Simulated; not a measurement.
A computed series for W: response to strain

Take W in the bcc (W type) structure (space group Im-3m, No. 229; a = 3.184 Å; relaxed with 0.1 eV smearing) as the base. Axes: x, y, z lie along the cube axes.

Strains are applied to the cell and any free atomic positions relax; under biaxial strain the out-of-plane vector relaxes too.

Levels (PAW): PBE (420 eV, no spin-orbit coupling); r2SCAN (500 eV, no spin-orbit coupling).

The base cell above is that of PBE; each level relaxes its own structures.

Notes on the quantities. energy relative to the base: free energy F.

```csv
case,"energy relative to the base, PBE","energy relative to the base, r2SCAN"
"biaxial strain −0.99 %, plane normal [001], relaxed out of plane",+5.5 meV/atom,+6.0 meV/atom
"biaxial strain −0.57 %, plane normal [110], relaxed out of plane",+1.8 meV/atom,+1.9 meV/atom
"biaxial strain +0.14 %, plane normal [110], relaxed out of plane",+0.1 meV/atom,+0.1 meV/atom
"biaxial strain +0.31 %, plane normal [110], relaxed out of plane",+0.5 meV/atom,+0.5 meV/atom
"biaxial strain −3.36 %, plane normal [111], relaxed out of plane",+63 meV/atom,+65 meV/atom
isotropic strain −3.46 %,+184 meV/atom,+190 meV/atom
isotropic strain +2.55 %,+82 meV/atom,+86 meV/atom
isotropic strain +3.54 %,+154 meV/atom,+160 meV/atom
uniaxial strain ε_xx = −0.73 %,+1.4 meV/atom,+1.5 meV/atom
uniaxial strain ε_zz = +0.76 %,+1.5 meV/atom,+1.5 meV/atom
"strain tensor (xx, yy, zz, yz, xz, xy) = (+1.25, −0.20, +0.10, +0.18, +0.64, −0.01) %",+4.9 meV/atom,+5.2 meV/atom
"strain tensor (xx, yy, zz, yz, xz, xy) = (+1.64, +2.25, +1.71, −0.62, −0.67, −0.33) %",+47 meV/atom,+50 meV/atom
```

The two levels differ by at most about 6.7 meV/atom. Near ties aside, they put the cases in the same order.

No phonon test of stability was made. All final runs are without spin polarisation.
